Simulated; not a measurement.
A run: GeSe with a change (two layers a cell, second turned by 180° and shifted by [0, 0], start Pnnm); PBE-D3(BJ) (plane waves to 420 eV, PAW, no spin-orbit coupling).

Input:

Input:
```yaml
crystal:
  lattice:
    - [4.2904565, 0, 0]
    - [0, 11.2449578099, 0]
    - [0, 0, 3.9513704332]
  atoms:
    - { symbol: Ge, position: [0.7043793764, 0.6353430469, 0.5] }
    - { symbol: Se, position: [0.2910724445, 0.6403531653, 0] }
    - { symbol: Se, position: [0.7910724445, 0.8596468347, 0.5] }
    - { symbol: Ge, position: [0.2043793764, 0.8646569531, 0] }
    - { symbol: Ge, position: [0.7956206236, 0.1353430469, 0] }
    - { symbol: Se, position: [0.2089275555, 0.1403531653, 0.5] }
    - { symbol: Se, position: [0.7089275555, 0.3596468347, 0] }
    - { symbol: Ge, position: [0.2956206236, 0.3646569531, 0.5] }
basis: { ecutwfc: 420, ecutrho_ratio: 4, xc_grid: 2, fft_grid_basis: typed }
kpoints: { mp_grid: { grid: [8, 3, 8] } }
hamiltonian:
  xc: pbe
  dispersion: d3bj
  pseudopotentials: { kind: paw }
scf: { occupations: { method: fermi_dirac, width: 0.05 }, convergence: { dr2_threshold: 0.0000000008 } }
output: { forces: true, stress: true }
checkpoint: { write: state.ck, write_every: 1000 }
```

Output (explanatory and most iteration lines left out):

```
Pseudopotential: Ge, paw, valence charge 14
Pseudopotential: Se, paw, valence charge 16
Crystal: 8 atoms, lattice volume = 190.638 Å³
Basis set: ecut = 420 eV, 3723 PW (Γ), exchange–correlation on 60×160×54 points (8 copies of the dense FFT grid, shifted against one another)
Bands: 68, of which v1, the nominal top of the filled ones, is band 60 counted from 1 (59 counted from 0)
Symmetry: 8 space group operations
Space group: Pnnm (ITA 58), of the structure as read, at distance tolerance 5.8e-5 Å
k-points: 50 of 192
Functional: x = pbe(κ = 0.804, μ = 0.2195149727645171), c = pbe(β = 0.06672455060314922)
SCF iter   1: F=—  HF=-39060.759555 eV  |F-HF|=—  |Δ(HF+E_count)|=         —  Δρ=1.60e-3  dr2=6.65e-3  ethr=1.77e-3  ⟨swp⟩=6.0  Hψ=11653  notcnv=0
SCF iter   2: F=—  HF=-39060.757190 eV  |F-HF|=—  |Δ(HF+E_count)|=   2.36e-3  Δρ=8.71e-4  dr2=1.79e-3  ethr=5.54e-6  ⟨swp⟩=2.0  Hψ=6746  notcnv=0  defer=3
SCF 1 converged in 9 iterations: F = -39060.757546 eV  dr2 = 2.93e-10
SCF converged after 9 iterations
Free energy (F): -39060.757546 eV
Internal energy: -39060.757274 eV  (E = F + TS)
E sigma→0 (E₀):  -39060.757410 eV
Entropy (-TS):   -0.000272 eV (-0.034 meV/atom)
Fermi energy:    8.457578 eV
  E_disp       = -2.817771  (pairwise vdW)
--- Forces (eV/Å), atoms counted from 1 ---
  atom   1  Ge    -0.00012479     0.00038731     0.00000000
  atom   2  Se    -0.00024545    -0.00163828     0.00000000
  atom   3  Se    -0.00024545     0.00163828     0.00000000
  atom   4  Ge    -0.00012479    -0.00038731     0.00000000
  atom   5  Ge     0.00012479     0.00038731     0.00000000
  atom   6  Se     0.00024545    -0.00163828     0.00000000
  atom   7  Se     0.00024545     0.00163828     0.00000000
  atom   8  Ge     0.00012479    -0.00038731     0.00000000
--- Stress (GPa, compression-positive) ---
        0.003031       0.000000      -0.000000
        0.000000       0.003609       0.000000
       -0.000000       0.000000       0.004569
  P = ⅓ Tr σ = 0.0037 GPa (0.037 kbar)
```

Relaxations keep the symmetry of their start, so a distortion to a lower symmetry or another phase is not found. The D3 term's C6 switches between coordination references near this geometry, which can add small steps to energies.
